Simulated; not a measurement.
# A computed series for Sn: response to strain

Base system: Sn (space group I4_1/amd, No. 141; relaxed with 0.1 eV smearing).

```
Sn
1.0
   -2.97474     2.97474     1.60684
    2.97474    -2.97474     1.60684
    2.97474     2.97474    -1.60684
Sn
2
Direct
  0.75000   0.25000   0.50000
  0.00000   0.00000   0.00000
```

Cartesian axes are those of the cell as printed.

Strains are applied to the cell and any free atomic positions relax; under biaxial strain the out-of-plane vector relaxes too; under stress the whole cell relaxes.

Levels (PAW): PBE (420 eV, no spin-orbit coupling); r2SCAN (500 eV, no spin-orbit coupling).

The base cell above is that of PBE; each level relaxes its own structures.

Notes on the quantities. energy relative to the base: free energy F.

| case | energy relative to the base, PBE | energy relative to the base, r2SCAN |
|---|---|---|
| biaxial strain −4.86 %, plane normal [001], relaxed out of plane | +44 meV/atom | +46 meV/atom |
| biaxial strain −1.82 %, plane normal [001], relaxed out of plane | +5.6 meV/atom | +6.3 meV/atom |
| biaxial strain −0.69 %, plane normal [001], relaxed out of plane | +0.8 meV/atom | +0.9 meV/atom |
| biaxial strain −0.45 %, plane normal [001], relaxed out of plane | +0.3 meV/atom | +0.4 meV/atom |
| biaxial strain +1.04 %, plane normal [001], relaxed out of plane | +1.8 meV/atom | +2.1 meV/atom |
| isotropic strain +1.24 % | +5.5 meV/atom | +6.1 meV/atom |
| uniaxial strain ε_yy = −2.88 % | +4.3 meV/atom | +5.7 meV/atom |
| uniaxial strain ε_yy = −0.83 % | +0.4 meV/atom | +0.5 meV/atom |
| uniaxial strain ε_yy = −0.50 % | +0.1 meV/atom | +0.2 meV/atom |
| uniaxial strain ε_zz = +2.94 % | +5.6 meV/atom | +6.1 meV/atom |
| uniaxial stress, 2 GPa compression along z | +4.0 meV/atom | +3.6 meV/atom |
| tensor shear ε_xz = −0.96 % | +0.6 meV/atom | +0.8 meV/atom |

The two levels differ by at most about 2.6 meV/atom. Near ties aside, they put the cases in the same order.

A biaxial case was relaxed in a doubled cell and then solved in the primitive one. Beyond what the load breaks, stability against distortions was not tested.
